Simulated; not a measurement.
Here is the system:

Host crystal: hexagonal WC, a metal or without a clear band gap (PBE).

End structure of N on the 1x1 (0001) surface of hexagonal WC (cut with top plane W), one in a 2x2 cell, started at the site 'over C at depth 1.4 Å':

```yaml
crystal:
  lattice:
    - [5.84411, 0.00000, 0.00000]
    - [-2.92206, 5.06115, 0.00000]
    - [0.00000, 0.00000, 28.00000]
  atoms:
    - { symbol: W, position: [0.00000, 0.00000, 0.34912] }
    - { symbol: W, position: [0.00000, 0.50000, 0.34912] }
    - { symbol: W, position: [0.50000, 0.00000, 0.34912] }
    - { symbol: W, position: [0.50000, 0.50000, 0.34912] }
    - { symbol: C, position: [0.33333, 0.16667, 0.39763] }
    - { symbol: C, position: [0.33333, 0.66667, 0.39763] }
    - { symbol: C, position: [0.83333, 0.16667, 0.39763] }
    - { symbol: C, position: [0.83333, 0.66667, 0.39763] }
    - { symbol: W, position: [0.00000, 0.00000, 0.44911] }
    - { symbol: W, position: [0.00000, 0.50000, 0.44911] }
    - { symbol: W, position: [0.50000, 0.00000, 0.44911] }
    - { symbol: W, position: [0.50000, 0.50000, 0.44911] }
    - { symbol: C, position: [0.33333, 0.16667, 0.49991] }
    - { symbol: C, position: [0.33352, 0.66676, 0.49978] }
    - { symbol: C, position: [0.83324, 0.16648, 0.49978] }
    - { symbol: C, position: [0.83324, 0.66676, 0.49978] }
    - { symbol: W, position: [0.99865, 0.99933, 0.55086] }
    - { symbol: W, position: [0.00000, 0.50000, 0.55102] }
    - { symbol: W, position: [0.50067, 0.99933, 0.55086] }
    - { symbol: W, position: [0.50067, 0.50135, 0.55086] }
    - { symbol: C, position: [0.33333, 0.16667, 0.60106] }
    - { symbol: C, position: [0.33277, 0.66638, 0.60202] }
    - { symbol: C, position: [0.83362, 0.16723, 0.60202] }
    - { symbol: C, position: [0.83362, 0.66638, 0.60202] }
    - { symbol: W, position: [0.00499, 0.00250, 0.65207] }
    - { symbol: W, position: [0.00000, 0.50000, 0.65030] }
    - { symbol: W, position: [0.49750, 0.00250, 0.65207] }
    - { symbol: W, position: [0.49750, 0.49501, 0.65207] }
    - { symbol: N, position: [0.33333, 0.16667, 0.69282] }
```

Slab: 29 atoms, 8.4 Å thick at the start under the adsorbate (thin: gaps and levels are the slab's own); k 6x6x1, smearing 0.1 eV, dipole-corrected; 12 atoms held, the rest relaxed; held to the start's symmetry, so lower structures may exist; no spin, no spin-orbit, no U, no dispersion correction. At the end it is bonded to 3 W. In PBE it is, or lies within 0.03 eV of, the lowest of the starts that converged.

A negative adsorption energy means that the adsorbate is more stable on the surface than in its reference.

### Question
Predict the change of the work function from PBE.

### Answer
0.36 eV

### Question
Predict the change of the step from the bottom to the top vacuum level, against the clean slab from PBE.

### Answer
0.34 eV

### Question
Predict the work function of the top face from PBE.

### Answer
5.25 eV

### Question
Give the adsorption energy against ½ N2(g) at the level PBE.

### Answer
-1.94 eV
